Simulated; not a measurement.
Levels about the gap of amorphous Si$_{40}$O$_{20}$ (60 atoms in a cell of 1083 Å³, 2.21 g/cm³; zone centre alone, so wide bands show as single levels with stretches between that a denser mesh fills), at the geometry that PBE relaxed, where it gives -0.3 GPa on a denser mesh. Exact exchange is cut at the faces of this small cell, which leaves a finite-size error. The participation number counts the atoms over which a state spreads; weights are charges in smoothed Voronoi cells. Neighbours are counted within a tight cutoff that leaves out stretched Si-Si bonds, so a low count needn't mean broken bonds. Each level is spin-degenerate; the first and last rows show one spin of a pair. The levels come from a single point, so bond lengths are those of that geometry. Method of the levels: HSE06, scalar-relativistic without spin-orbit coupling. Sampling: the zone centre alone; Fermi-Dirac width 0.01 eV; collinear spin, started from moments on atoms (the moments died out). The usual formal charges leave 120 electrons over, which in so silicon-rich an oxide mostly sit in Si-Si bonds. The levels beside the Fermi energy may be defect or band states, so their spacing needn't be the band gap. The spacing is far wider than the smearing, but it is a value of this cell at the zone centre alone. At the zone centre alone, a hybrid can open a spacing that a denser mesh would close.

The cell was made by melting and quenching with the CHGNet potential and then relaxed with DFT. O atoms were pushed apart under 1.9 Å during the dynamics, to hinder bonds among them. The hot cell started wider than the set density and was brought back towards it in steps. It is the lowest in DFT energy of 2 quenches. It is a model cell: composition and starting density were chosen by hand, and all elements were melted together. No dispersion term was used. Its density started from a set value of 2.16 and ended at 2.21 g/cm³. The quench (nominally 290 K/ps over its main leg) was far faster than any real one, so the model tends to hold more defects than a real film. Values belong to this one cell and scatter from quench to quench. Volume and shape were free in the relaxation. Stress components on the final sampling reach 1.2 GPa. On a 2×2×2 Γ-centred mesh force components of up to 0.50 eV/Å stay, since the relaxation ran on the zone centre alone. Cycles of charging lowered its energy after that relaxation.

| E - E(highest filled), eV | filling | spin | participation number | largest on | weight Si | weight O |
|---|---|---|---|---|---|---|
| -0.62 | filled | dn | 20.8 | Si, 2 neighbours | 0.91 | 0.09 |
| -0.46 | filled | up | 23.2 | Si, 4 neighbours | 0.89 | 0.11 |
| -0.46 | filled | dn | 23.2 | Si, 4 neighbours | 0.89 | 0.11 |
| -0.27 | filled | up | 20.0 | Si, 3 neighbours | 0.91 | 0.09 |
| -0.27 | filled | dn | 20.0 | Si, 3 neighbours | 0.91 | 0.09 |
| 0.00 | filled | dn | 20.3 | Si, 1 neighbours | 0.93 | 0.07 |
| 0.00 | filled | up | 20.3 | Si, 1 neighbours | 0.93 | 0.07 |
| 1.26 | empty | dn | 11.2 | Si, 1 neighbours | 0.93 | 0.07 |
| 1.26 | empty | up | 11.2 | Si, 1 neighbours | 0.93 | 0.07 |
| 1.64 | empty | dn | 18.0 | Si, 4 neighbours | 0.91 | 0.09 |
| 1.64 | empty | up | 18.0 | Si, 4 neighbours | 0.91 | 0.09 |
| 1.87 | empty | up | 8.5 | Si, 2 neighbours | 0.86 | 0.14 |
| 1.87 | empty | dn | 8.5 | Si, 2 neighbours | 0.86 | 0.14 |
| 2.03 | empty | up | 32.1 | Si, 4 neighbours | 0.87 | 0.13 |

Most localised among these is the empty level at +1.87 eV, on a Si atom, which has 2 neighbours (O 1.68 Å, Si 2.48 Å).
